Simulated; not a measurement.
Take Ta2N in the anti-CdI2 type structure (space group P-3m1, No. 164; a = 3.051 Å, c = 4.799 Å) as the base.

The other end (x = 1) is Ta2Sb (space group P-3m1, No. 164): 19.22 Å³/atom, gap zero; this end may not be an ambient phase.

Level of theory: PBEsol-D3(BJ), no spin-orbit coupling.

For the base:

* **Shortest interatomic distance**: 4.054 bohr

Perturbation: Sb replaces 50.0 % of the N, ordered in a cell of 6 atoms (starting symmetry P2/m) and fully relaxed.

Starting cell:

```xyz
6
Lattice="-3.2822 0.0000 0.0000 0.0000 0.0000 -5.1631 0.0000 -5.6849 0.0000" Properties=species:S:1:pos:R:3 pbc="T T T"
N      0.0000     0.0000     0.0000
Sb    -1.6411    -2.8425     0.0000
Ta     0.0000    -3.7899    -3.8451
Ta    -1.6411    -0.9475    -3.8451
Ta    -1.6411    -4.7374    -1.3180
Ta     0.0000    -1.8950    -1.3180
```

Question: Estimate the effect on the shortest interatomic distance, mixing energy and deviation of the volume from the linear.

Answer: The shortest interatomic distance drops by 0.133 bohr, from 4.054 bohr to 3.921 bohr; the mixing energy amounts to +0.05 eV/atom (to 0.01 eV only: unlike meshes or grids); the deviation of the volume from the linear (Vegard-type) interpolation is -0.9 %.

Each x is one ordered arrangement in a small cell, which overstates ordering effects compared with a random alloy. No symmetry-breaking start was tried, so stability is untested. All three cells were run without spin polarisation (Ta2N and Ta2Sb have an odd electron count per cell). The base is a generated model structure; Ta2N need not exist in this form. Ta2Sb changed shape or symmetry markedly on relaxing and may have left the parent's structure type. The mixed Ta4SbN cell kept P2/m but also changed shape strongly, from edges of 3.28, 5.16 and 5.68 Å at right angles to an oblique cell with edges of 2.96, 4.60 and 7.31 Å; the values above belong to this rearranged structure.
